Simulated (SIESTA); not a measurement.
A user runs SIESTA on InCuS2 (I-42d, 8 atoms in the cell) and asks whether the run is sound. The aim is a self-consistent single point with DFT, GGA PBE, numerical atomic orbitals DZP, PseudoDojo PBE standard norm-conserving potentials (rewritten from UPF to PSML).

Cell that was meant: a = 6.6526 Å, b = 6.6526 Å, c = 6.6526 Å, α = 132.07°, β = 132.07°, γ = 70.11°.

Part of the input:

```
XC.authors                   PBE
PAO.BasisSize                DZP
PAO.EnergyShift              0.01 Ry
MeshCutoff                   50 Ry
%block kgrid.MonkhorstPack
    6   0   0  0.0
    0   6   0  0.0
```

Output (repeated stretches shortened):

```
reinit: Reading from file input.fdf

reinit: System Name: InCuS2
reinit: System Label: InCuS2

   [... lines left out ...]
        2.701960   -2.701960    5.445704
        2.701960    2.701960   -5.445704

outcell: Cell vector modules (Ang)   :    6.652584    6.652584    6.652584
outcell: Cell angles (23,13,12) (deg):    132.0733    132.0733     70.1132
outcell: Cell volume (Ang**3)        :    159.0274
new_DM -- step:     1
Initializing Density Matrix...

Attempting to read DM from file... Failed...
DM filled with atomic data:

InitMesh: MESH = 30 x 30 x 20 = 18000
InitMesh: Mesh cutoff (required, used) =    50.000    68.290 Ry

stepf: Fermi-Dirac step function
        iscf     Eharris(eV)        E_KS(eV)     FreeEng(eV)     dDmax    Ef(eV) dHmax(eV)
   scf:    1   -13302.671382   -14537.748819   -14538.040499  1.468362  1.254198125.380196
   scf:    2   -14825.126934   -15093.265564   -15093.265565  2.042257 -3.330819 41.078873
   scf:    3   -15140.364508   -15118.437212   -15118.437213  0.271533 -3.284065 27.286823
   scf:    4   -15148.080564   -15138.658137   -15138.658598  0.497312 -2.899651  3.197219
   scf:    5   -15138.382358   -15138.904345   -15138.907401  0.086274 -2.675702  2.529290
   [... 5 lines left out ...]
   scf:   11   -15139.103013   -15139.102982   -15139.104886  0.000306 -2.804847  0.051754
   scf:   12   -15139.103130   -15139.103096   -15139.104968  0.000849 -2.807641  0.005661
   scf:   13   -15139.103092   -15139.103094   -15139.104969  0.000080 -2.807709  0.001819
   scf:   14   -15139.103093   -15139.103093   -15139.104969  0.000027 -2.807708  0.000370
SCF Convergence by DM+H criterion
max |DM_out - DM_in|         :     0.0000271154
max |H_out - H_in|      (eV) :     0.0003696290
SCF cycle converged after 14 iterations

Using DM_out to compute the final energy and forces

siesta: E_KS(eV) =           -15139.1031

siesta: E_KS - E_eggbox =    -15139.1031

siesta: Atomic forces (eV/Ang):
     1   -0.003910    0.003671   -0.024434
     2   -0.015498   -0.020038    0.024416
     3   -0.209347   -0.198090    0.186792
     4   -0.131210   -0.152157   -0.287067
     5    0.479317    0.128518   -0.095753
     6    0.074489   -0.327414    0.021812
     7   -0.307991    0.049691   -0.000400
     8    0.098672    0.503503   -0.049921
   Tot   -0.015478   -0.012316   -0.224555
   Max    0.503503
   [... lines left out ...]
siesta: FreeEng =    -15139.104969
   [... lines left out ...]
siesta:    -0.021114   -0.079614    0.078104
siesta:     0.077744    0.078104   -0.237818

siesta: Cell volume =        159.027362 Ang**3

siesta: Pressure (static):
siesta:                Solid            Molecule  Units
siesta:           0.00144126          0.00142415  Ry/Bohr**3
siesta:           0.13233005          0.13075981  eV/Ang**3
siesta:         212.01611780        209.50031644  kBar
```

Is this run sound? If not, what is wrong?

The run is not sound. The fault is a real-space grid far too coarse (MeshCutoff). The atomic-orbital basis doesn't depend on it, but the density and the integrals of the Hartree and exchange–correlation terms are taken on this grid, so energies, forces and stress go wrong. To fix it, raise MeshCutoff and check convergence. The run converged in 14 iterations without an error; against the sound input the free energy goes down by 967 meV/atom, the pressure goes from 8.05 to 21.20 GPa, the largest force goes from 0.320 to 0.516 eV/Å and the gap on the mesh goes from 0.604 to 0.423 eV.

The sound input it was made from differs as follows (other fixes are possible):
```diff
-MeshCutoff                   50 Ry
+MeshCutoff                   400 Ry
```

With that input, the run converged in 14 iterations: free energy E − TS -15131.3719 eV; top of the valence band (on the code's own zero) -3.29 eV; gap on the k-point mesh 0.60 eV; pressure 8.05 GPa; largest force (vector length) 0.320 eV/Å (DFT, GGA PBE, numerical atomic orbitals DZP, PseudoDojo PBE standard norm-conserving potentials (rewritten from UPF to PSML)).

On the sound input: the starting cell comes from a database of computed structures (which also holds hypothetical and non-ambient phases and stackings), without a prior relaxation at this level. Its lattice was rescaled by a random factor within 2.5 % of one. Values carry the incompleteness of an atom-centred basis. With a pressure of about 8 GPa the cell is away from its equilibrium volume at this level.
